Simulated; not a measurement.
Base system: ZrSe2 in the CdI2 type structure (space group P-3m1, No. 164; layered, stacked along the Cartesian z axis).

```yaml
crystal:
  lattice:
    - [3.73508, 0.00000, 0.00000]
    - [-1.86754, 3.23468, 0.00000]
    - [0.00000, 0.00000, 6.03154]
  atoms:
    - { symbol: Zr, position: [0.00000, 0.00000, 0.00000] }
    - { symbol: Se, position: [0.33333, 0.66667, 0.26507] }
    - { symbol: Se, position: [0.66667, 0.33333, 0.73493] }
```

Cartesian axes are those of the cell as printed.

Level of theory: PBE-D3(BJ), PAW, 420 eV (spin-orbit coupling left out).

For the base:

The pressure is 0.0 GPa and the band gap is zero.

Perturbation: tensor shear ε_xy = +1.51 % (engineering shear γ = 0.0302); the atoms relax in the strained cell.

Q: Predict the new largest internal atomic displacement.

A: The largest internal atomic displacement is 0.016 Å.

Q: Predict the new energy relative to the base.

A: The energy increases by 3.1 meV/atom.

Q: How does this affect the pressure?

A: The pressure (mean of the normal stresses, compression positive) remains 0.0 GPa.

Q: Predict the new band gap.

A: The band gap stays zero.

No phonon test of stability was made. The final runs are not spin-polarised. Gaps under 0.05 eV, about the width of the smearing, are given as zero. The zero or small gap of ZrSe2 can change with the level of theory.
